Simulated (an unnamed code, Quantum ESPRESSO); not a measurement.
An unnamed-code input for a self-consistent single point of CaAs2Ru2 (I4/mmm, 5 atoms in the cell) (DFT, PBEsol, plane waves, PAW files made with PBE):

Unnamed-code input:
```yaml
crystal:
  lattice:
    - [-2.105390, 2.105390, 5.240886]
    - [2.105390, -2.105390, 5.240886]
    - [2.105390, 2.105390, -5.240886]
  atoms:
    - { symbol: Ca, position: [0.000000, 0.000000, 0.000000] }
    - { symbol: As, position: [0.365940, 0.365940, 0.000000] }
    - { symbol: As, position: [0.634060, 0.634060, 0.000000] }
    - { symbol: Ru, position: [0.250000, 0.750000, 0.500000] }
    - { symbol: Ru, position: [0.750000, 0.250000, 0.500000] }
kpoints:
  mp_grid:
    grid: [6, 6, 6]
hamiltonian:
  xc: pbesol
  pseudopotentials:
    paw: { folder: ./paw }
    kind: paw
scf:
  occupations:
    method: fermi_dirac
    width: 0.1
output:
  forces: true
  eigenvalues: true
  stress: true
```

### Question
Translate this input to Quantum ESPRESSO.

### Answer
One input that does it (others would too):

```fortran
&control
 calculation = 'scf'
 outdir = './tmp/'
 pseudo_dir = './'
 verbosity = 'high'
 tprnfor = .true.
 tstress = .true.
/
&system
 ibrav = 7
 A = 4.2107800000
 C = 10.4817720000
 nat = 5
 ntyp = 3
 ecutwfc = 40
 ecutrho = 320
 occupations = 'smearing'
 smearing = 'fermi-dirac'
 degauss = 0.0073499
/
&electrons
 conv_thr = 1.0d-10
/
ATOMIC_SPECIES
Ca    40.0780  ca_pbesol_v1.uspp.F.UPF
As    74.9216  as_pbesol_v1.uspp.F.UPF
Ru   101.0700  ru_pbesol_v1.2.uspp.F.UPF
ATOMIC_POSITIONS crystal
Ca    0.0000000000    0.0000000000    0.0000000000
As    0.0000000000    0.3659400000    0.3659400000
As    0.0000000000    0.6340600000    0.6340600000
Ru   -0.5000000000    0.7500000000    0.2500000000
Ru   -0.5000000000    0.2500000000    0.7500000000
K_POINTS automatic
6 6 6  0 0 0
```

Basis settings and potentials, where a program has them, do not carry over. This input uses DFT, PBEsol, plane waves, GBRV 1.5 ultrasoft (PBESOL) pseudopotentials.

The starting cell comes from a database of computed structures (which also holds hypothetical and non-ambient phases and stackings), without a prior relaxation at this level. Its lattice was rescaled by a random factor within 2.5 % of one.
